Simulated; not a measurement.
Structures of equal composition on the (0001) surface of hcp Co, ferromagnetic: a pseudomorphic layer of Ni in the host's stacking; a pseudomorphic layer of Ni in the other hollow. The slabs share one bottom face, and each structure is named by its start. These are constructed structures in small cells; real faces may alloy, dewet or reconstruct in larger ones, and not all known structures of the face are among them. Slabs of about 10 Å, Fermi-Dirac smearing of 0.1 eV. Bottom of the slabs: a bare face, its two planes held. Relaxed from the named starts with such symmetry as they have, on meshes of like density; energies extrapolated to zero smearing; spin only where a row says so; no spin-orbit coupling, no U. Brackets mark spin-polarised runs, whose order is one that fits the cell. Where a second, spin-polarised start was run, the lower counts.

All values below come from PBE (plane waves to 420 eV, PAW).

### Question
Order them by energy per 1x1 cell (lowest first) at the level PBE.

### Answer
a pseudomorphic layer of Ni in the host's stacking (0.000 eV [spin, 10.7 μB a cell]), a pseudomorphic layer of Ni in the other hollow (0.025 eV [spin, 10.7 μB a cell])
